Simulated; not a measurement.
The parent structure is MoTe2 in the 2H-MoS2 type structure (space group P6_3/mmc, No. 194; layered, stacked along the Cartesian z axis).

MoTe₂ is taken in the hexagonal space group P6₃/mmc (No. 194), Pearson symbol hP6. Lattice parameters: a = 3.434 Å, b = 3.434 Å, c = 13.330 Å, α = 90.00°, β = 90.00°, γ = 120.00°. Mo on 2d is surrounded by 6 Te at 2.688 Å (trigonal prismatic). Te on 4f sees 3 Mo at 2.688 Å (trigonal pyramidal). (Neighbours: up to the widest gap in distance over summed covalent radii, below 1.35, at either atom; cation-cation and far metal-metal contacts left out.)

Levels (PAW): PBEsol-D3(BJ) (420 eV, no spin-orbit coupling); r2SCAN (500 eV, no spin-orbit coupling).

Its gap is 0.33 eV with PBEsol-D3(BJ) and 0.54 eV with r2SCAN.

Now apply this change: a hydrostatic pressure of 3 GPa.

With PBEsol-D3(BJ) the gap becomes 0.10 eV.

Task: If the r2SCAN correction stayed the same, what would the r2SCAN gap be, and what does the r2SCAN run give?

Result: A rigid correction of +0.21 eV gives 0.31 eV. The r2SCAN run gives 0.29 eV, so the two effects roughly add.

Single points use the geometry relaxed with PBEsol-D3(BJ). Spin-orbit coupling, missing from the scalar runs, can matter with Te. Load acts through the strain it causes; cell and atoms are relaxed under it. Whether these cells are dynamically stable was not tested. The D3 term's C6 switches between coordination references near this geometry, which can add small steps to energies. PBEsol-D3(BJ) makes the cell of 2H-MoTe2 clearly too small even without load, and both levels use that geometry. The gaps are therefore too low, and the small gap at 3 GPa doesn't show that the real material is close to closing its gap there.
